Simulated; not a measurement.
Start of a relaxation of (Cd,Be)Te alloy cell BeCd3Te4 (zinc blende start), prepared with a machine-learned potential:

```yaml
crystal:
  lattice:
    - [0.10867, 6.40496, 6.33222]
    - [6.44089, 0.00000, 6.44089]
    - [6.33222, 6.40496, 0.10867]
  atoms:
    - { symbol: Cd, position: [0.01047, 0.98953, 0.01047] }
    - { symbol: Cd, position: [0.00022, 0.98532, 0.50022] }
    - { symbol: Be, position: [0.00016, 0.49984, 0.00016] }
    - { symbol: Cd, position: [0.00022, 0.51423, 0.50022] }
    - { symbol: Cd, position: [0.50022, 0.98532, 0.00022] }
    - { symbol: Cd, position: [0.51047, 0.98953, 0.51047] }
    - { symbol: Cd, position: [0.50022, 0.51423, 0.00022] }
    - { symbol: Be, position: [0.50016, 0.49984, 0.50016] }
    - { symbol: Te, position: [0.11096, 0.16890, 0.11096] }
    - { symbol: Te, position: [0.11943, 0.13057, 0.61943] }
    - { symbol: Te, position: [0.11096, 0.60918, 0.11096] }
    - { symbol: Te, position: [0.14757, 0.60243, 0.64757] }
    - { symbol: Te, position: [0.61943, 0.13057, 0.11943] }
    - { symbol: Te, position: [0.61096, 0.16890, 0.61096] }
    - { symbol: Te, position: [0.64757, 0.60243, 0.14757] }
    - { symbol: Te, position: [0.61096, 0.60918, 0.61096] }
```

Calculation: PBE (plane waves to 420 eV, PAW). Spin–orbit coupling is left out. Its k-point mesh 4×4×4, Fermi–Dirac width 0.01 eV.

Held fixed: nothing of the cell; free forces relaxed under 0.03 eV/Å.

What does it relax into, and how much energy is released?

The energy falls by 0.208 eV, and the end has space group Amm2, which the start had and the run cannot lower.

```yaml
crystal:
  lattice:
    - [0.01439, 6.41874, 6.36571]
    - [6.38010, 0.00000, 6.38010]
    - [6.36571, 6.41874, 0.01439]
  atoms:
    - { symbol: Cd, position: [0.00366, 0.99634, 0.00366] }
    - { symbol: Cd, position: [0.99988, 0.99421, 0.49988] }
    - { symbol: Be, position: [0.00091, 0.49909, 0.00091] }
    - { symbol: Cd, position: [0.99988, 0.50603, 0.49988] }
    - { symbol: Cd, position: [0.49988, 0.99421, 0.99988] }
    - { symbol: Cd, position: [0.50366, 0.99634, 0.50366] }
    - { symbol: Cd, position: [0.49988, 0.50603, 0.99988] }
    - { symbol: Be, position: [0.50091, 0.49909, 0.50091] }
    - { symbol: Te, position: [0.11349, 0.15999, 0.11349] }
    - { symbol: Te, position: [0.12418, 0.12582, 0.62418] }
    - { symbol: Te, position: [0.11349, 0.61304, 0.11349] }
    - { symbol: Te, position: [0.14452, 0.60548, 0.64452] }
    - { symbol: Te, position: [0.62418, 0.12582, 0.12418] }
    - { symbol: Te, position: [0.61349, 0.15999, 0.61349] }
    - { symbol: Te, position: [0.64452, 0.60548, 0.14452] }
    - { symbol: Te, position: [0.61349, 0.61304, 0.61349] }
```
